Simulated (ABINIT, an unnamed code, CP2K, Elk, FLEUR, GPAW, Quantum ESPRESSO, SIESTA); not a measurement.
**One structure in several programs: CdSe (F-43m, 2 atoms in the cell)**

Self-consistent single point.

```yaml
crystal:
  lattice:
    - [0.00000, 3.04202, 3.04202]
    - [3.04202, 0.00000, 3.04202]
    - [3.04202, 3.04202, 0.00000]
  atoms:
    - { symbol: Cd, position: [0.00000, 0.00000, 0.00000] }
    - { symbol: Se, position: [0.75000, 0.75000, 0.75000] }
```

Shared settings, as the unnamed code writes them: kpoints.mp_grid.grid = 6 6 6; scf.occupations.method = fixed. Potentials and cutoffs stand in the table.

```
code                                                                                                                                      model  pressure (GPa)  gap on the mesh (eV)         cutoff
----------------  -----------------------------------------------------------------------------------------------------------------------------  --------------  --------------------  -------------
ABINIT                                                                                       PBEsol, PAW (JTH v2.0 PBE PAW, files made for PBE)           -0.01                 0.468          20 Ha
CP2K                                                                 PBEsol, GPW, TZVP-MOLOPT-SR-GTH basis, GTH-PBE potentials (GTH_POTENTIALS)            1.03                 0.432    grid 500 Ry
SIESTA            GGA PBEsol, numerical atomic orbitals DZP, PseudoDojo PBEsol standard norm-conserving potentials (rewritten from UPF to PSML)           -0.60                 0.696    grid 300 Ry
GPAW                                                                                      PBEsol, GPAW PAW datasets PBEsol (made by gpaw-setup)           -0.29                 0.472         550 eV
FLEUR                                                                           PBEsol, all-electron FLAPW (FLEUR), scalar-relativistic valence               –                 0.477  Kmax 4 1/bohr
unnamed                                                                                                         PBEsol, PAW files made with PBE           -0.06                 0.476        default
Quantum ESPRESSO                                                                           PBEsol, SSSP 1.1.2 efficiency (PBE) pseudopotentials           -0.57                 0.448          45 Ry
Elk                                           PBEsol, all-electron FP-LAPW, Elk's shipped species files, APW+lo basis with extra local orbitals               –                 0.452     rgkmax 7.5
```

A dash marks a value that a program does not give, or that is left out as unsure.

Gaps are read on the mesh.

The spread over the programs that give each value: pressure within 1.63 GPa; gap on the mesh within 0.264 eV.

CP2K and SIESTA use small atom-centred bases, whose incompleteness enters pressures, forces and empty levels differently from a plane-wave cutoff. FLEUR and Elk treat all electrons, but the usual bases taken here (sphere radii, linearisation, local orbitals, empty states) were not tested for convergence, so the values are no reference for the others. The unnamed code's pressure is given at a fixed set of plane waves, as the other plane-wave codes print theirs. In the pressure, CP2K (by 1.21) lies more than 1 GPa from the median of the plane-wave programs. In the gap, SIESTA (by 0.226) lies more than 0.12 eV from the median of the plane-wave programs.

The starting cell comes from a database of computed structures (which also holds hypothetical and non-ambient phases and stackings), without a prior relaxation at this level. Its lattice was rescaled by a random factor within 2.5 % of one.

Keys are those of the unnamed code.
